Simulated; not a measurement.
# Predicting one run from its neighbours: the energy of slabs against their depth, a (110) slab of CsI (cut from a parent of space group no. 221; 6 atoms in the cell)

```
CELL_PARAMETERS angstrom
      4.55629     0.00000     0.00000
      0.00000     6.44357     0.00000
      0.00000     0.00000    20.44348
ATOMIC_POSITIONS crystal
  Cs 0.00000 0.50000 0.34241
  I  0.50000 0.00000 0.34241
  Cs 0.00000 0.00000 0.50000
  I  0.50000 0.50000 0.50000
  Cs 0.00000 0.50000 0.65759
  I  0.50000 0.00000 0.65759
```
(The smallest cell of the table.)

Method of the run: PBEsol, default PAW files made with PBE (plane waves).

Base settings: basis.ecutwfc = 420 eV; kpoints.mp_grid.grid = 4 3 1; hamiltonian.xc = pbesol; hamiltonian.pseudopotentials = {kind: paw} (the program's default PAW files); scf.occupations.method = fermi_dirac; scf.occupations.width = 0.01 eV.

The starting cell has typed, rounded lattice constants, without a prior relaxation at this level. The slab is cut from that crystal, and its faces are unrelaxed. Its lattice was rescaled by up to half a per cent. Spin polarisation is off, though cut faces can carry moments; a gap of a slab can lie between surface states.

Deep slabs follow E = 2Aγ + N·e, so a straight line through E against N gives the surface energy without a separate bulk run; a round N·e is taken off to keep the numbers short. The area A is 29.359 Å².

```
atoms N  E − N·(-6510.556 eV) (eV)
-------  -------------------------
6                           0.3306
8                           0.2725
10                          0.2167
12                          0.1606
14                               ?
18                         -0.0076
```

**Question.** Fit the line to the 5 rows given and predict the withheld one.

**Answer.** Means: x̄ = 10.800, ȳ = 0.19456. Σ(x − x̄)(y − ȳ) = -2.385 and Σ(x − x̄)² = 84.80, so b = -0.02813 and a = ȳ − b·x̄ = 0.49836; γ = a/2A = 0.136 J/m² (unrelaxed) and e = -6510.5841 eV per atom. The largest residual of the fitted rows is 0.0010. At x = 14 the line gives 0.1045 eV. The run gave 0.1045 eV, a miss of 0.0000 eV. The table is a window of a longer ladder. The rows were chosen because the form fits them, the withheld one included, so this shows the method and is no test of the form.

Left out of this page: 2 runs of the series outside the window shown, repeating another row's setting, or not comparable.

Keys are those of the program.
